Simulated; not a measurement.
# Mn4N: tensor shear ε_xz = +3.99 %

The reference is Mn4N (space group Pm-3m, No. 221; a = 3.686 Å; ferrimagnetic; a cell from a computed database, its experimental status unchecked). Axes: x, y, z lie along the cube axes.

Modification: a pure shear with ε_xz = ε_zx = 0.0399, atoms relaxed at fixed cell.

All numbers come from PBEsol/PAW, scalar-relativistic without spin-orbit coupling. Γ-centred 13×13×13 mesh, Fermi–Dirac width 0.05 eV.

The shortest interatomic distance is still 3.482 bohr and the energy rises by 28 meV/atom. The pressure (mean of the normal stresses, compression positive) goes from zero to 1.5 GPa and the band gap stays zero. The magnetic state stays ferrimagnetic and the largest site moment hardly moves (from 2.98 μB to 2.95 μB). The stress (xx, yy, zz, yz, xz, xy; compression positive) comes out as (2.2, 0.1, 2.2, 0.0, -11.3, 0.0) GPa (rough).

The magnetic state is the one reached from the starting moments; the real material's order can differ, and small cells can't hold many antiferromagnetic ones. Without a gap, meshes like the base's 13×13×13 leave anisotropic stresses uncertain by several tenths of a GPa, and small strain energies with them. The cells carry an imposed strain or load. Stability against distortions was not tested. Seeded moments were not kept for the base.
